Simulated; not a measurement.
Starting geometry of a relaxation of a model of amorphous Ti$_{20}$O$_{43}$La$_{2}$, as a machine-learned potential (CHGNet) left it. It is a model cell: composition and starting density were chosen by hand, and all elements were melted together.

```yaml
crystal:
  lattice:
    - [9.35381, 0.00000, 0.00000]
    - [0.00000, 9.35381, 0.00000]
    - [0.00000, 0.00000, 9.35381]
  atoms:
    - { symbol: Ti, position: [0.80907, 0.61235, 0.96166] }
    - { symbol: Ti, position: [0.74756, 0.48344, 0.63358] }
    - { symbol: Ti, position: [0.52373, 0.83366, 0.56360] }
    - { symbol: Ti, position: [0.84059, 0.80922, 0.70931] }
    - { symbol: Ti, position: [0.17123, 0.56164, 0.94230] }
    - { symbol: Ti, position: [0.72101, 0.66081, 0.33444] }
    - { symbol: Ti, position: [0.97020, 0.26644, 0.05942] }
    - { symbol: Ti, position: [0.10370, 0.36316, 0.70571] }
    - { symbol: Ti, position: [0.40013, 0.52624, 0.69111] }
    - { symbol: Ti, position: [0.67579, 0.16482, 0.09075] }
    - { symbol: Ti, position: [0.26509, 0.05169, 0.37165] }
    - { symbol: Ti, position: [0.14664, 0.40215, 0.34353] }
    - { symbol: Ti, position: [0.13700, 0.94420, 0.77601] }
    - { symbol: Ti, position: [0.86223, 0.13718, 0.74621] }
    - { symbol: Ti, position: [0.38545, 0.68985, 0.31099] }
    - { symbol: Ti, position: [0.50808, 0.36619, 0.37558] }
    - { symbol: Ti, position: [0.08810, 0.77186, 0.43651] }
    - { symbol: Ti, position: [0.38468, 0.13652, 0.66024] }
    - { symbol: Ti, position: [0.30631, 0.18356, 0.03101] }
    - { symbol: Ti, position: [0.48078, 0.45237, 0.06236] }
    - { symbol: O, position: [0.72180, 0.77356, 0.87698] }
    - { symbol: O, position: [0.10504, 0.92844, 0.31861] }
    - { symbol: O, position: [0.15400, 0.20478, 0.38024] }
    - { symbol: O, position: [0.67898, 0.47648, 0.00366] }
    - { symbol: O, position: [0.41657, 0.52728, 0.50031] }
    - { symbol: O, position: [0.82306, 0.30373, 0.64901] }
    - { symbol: O, position: [0.43968, 0.72583, 0.70025] }
    - { symbol: O, position: [0.34077, 0.84453, 0.44752] }
    - { symbol: O, position: [0.94954, 0.94328, 0.85946] }
    - { symbol: O, position: [0.04421, 0.81582, 0.63150] }
    - { symbol: O, position: [0.18866, 0.62008, 0.35412] }
    - { symbol: O, position: [0.64226, 0.98186, 0.07824] }
    - { symbol: O, position: [0.30586, 0.32270, 0.70659] }
    - { symbol: O, position: [0.34854, 0.76883, 0.14959] }
    - { symbol: O, position: [0.10438, 0.13144, 0.04468] }
    - { symbol: O, position: [0.61346, 0.26583, 0.25479] }
    - { symbol: O, position: [0.70343, 0.48042, 0.43385] }
    - { symbol: O, position: [0.40603, 0.58513, 0.93827] }
    - { symbol: O, position: [0.19353, 0.55461, 0.74939] }
    - { symbol: O, position: [0.77099, 0.70299, 0.14766] }
    - { symbol: O, position: [0.05559, 0.16299, 0.73105] }
    - { symbol: O, position: [0.86047, 0.14434, 0.17976] }
    - { symbol: O, position: [0.57786, 0.79263, 0.36152] }
    - { symbol: O, position: [0.86960, 0.59098, 0.75432] }
    - { symbol: O, position: [0.80453, 0.20402, 0.92836] }
    - { symbol: O, position: [0.70376, 0.72411, 0.58287] }
    - { symbol: O, position: [0.06372, 0.42506, 0.52775] }
    - { symbol: O, position: [0.01532, 0.39767, 0.20286] }
    - { symbol: O, position: [0.34699, 0.07858, 0.19381] }
    - { symbol: O, position: [0.24150, 0.02612, 0.60071] }
    - { symbol: O, position: [0.52895, 0.99472, 0.67666] }
    - { symbol: O, position: [0.02504, 0.39943, 0.89586] }
    - { symbol: O, position: [0.26447, 0.38433, 0.01466] }
    - { symbol: O, position: [0.21063, 0.80833, 0.88316] }
    - { symbol: O, position: [0.01056, 0.65249, 0.01633] }
    - { symbol: O, position: [0.80133, 0.98832, 0.63259] }
    - { symbol: O, position: [0.43537, 0.19527, 0.47555] }
    - { symbol: O, position: [0.58169, 0.45264, 0.72391] }
    - { symbol: O, position: [0.31934, 0.06722, 0.86580] }
    - { symbol: O, position: [0.53351, 0.55354, 0.23659] }
    - { symbol: O, position: [0.33969, 0.38502, 0.26603] }
    - { symbol: O, position: [0.91016, 0.72855, 0.37723] }
    - { symbol: O, position: [0.50018, 0.25531, 0.00390] }
    - { symbol: La, position: [0.93172, 0.90475, 0.11887] }
    - { symbol: La, position: [0.46664, 0.84524, 0.94171] }
```

Calculation: PBE, scalar-relativistic without spin-orbit coupling (plane waves to 420 eV, PAW). Sampling: the zone centre alone; Fermi-Dirac width 0.02 eV; no spin polarisation. The cell may change its volume and shape.

Bonds are counted up to Ti-Ti 3.12 Å, Ti-O 2.56 Å, Ti-La 3.54 Å, O-O 1.58 Å, O-La 3.00 Å, La-La 3.96 Å. Two cations that share two anions don't count as bonded, nor two that share one unless they lie closer than Ti-Ti 3.04 Å, Ti-La 3.45 Å, La-La 3.85 Å.

Problem. What does the relaxation do?

Solution. The energy falls by 32 meV/atom in 45 steps, and the largest force component goes from 0.63 to 0.028 eV/Å. The calculation finished and met its thresholds. The volume changes by +2.8 %, to 841.6 Å³ (the energy change holds a step of up to some meV/atom where a fresh plane-wave basis is taken at the new cell). Stress components of up to 0.1 GPa stay. Mean coordination at one set of cut-offs (metal atoms count anions alone where O, N, F or Cl are present): Ti 5.45 to 5.35, O 2.91 to 2.86, La 8.00 to 8.00.

Problem. Which 12 atoms move most, and how (Å, apart from the cell's own change and a common shift)?

Solution. 
```csv
atom,dx,dy,dz
O24,1.02,-0.53,0.31
Ti8,-0.74,0.56,0.03
O33,0.69,-0.20,0.30
Ti20,-0.46,-0.34,0.35
La64,-0.38,0.21,-0.48
O41,0.04,0.64,-0.01
O47,0.01,0.62,-0.05
O45,-0.19,-0.45,-0.27
O49,-0.54,0.07,0.00
Ti1,0.51,-0.19,0.00
Ti17,-0.26,-0.48,-0.01
O21,0.49,0.08,0.04
```
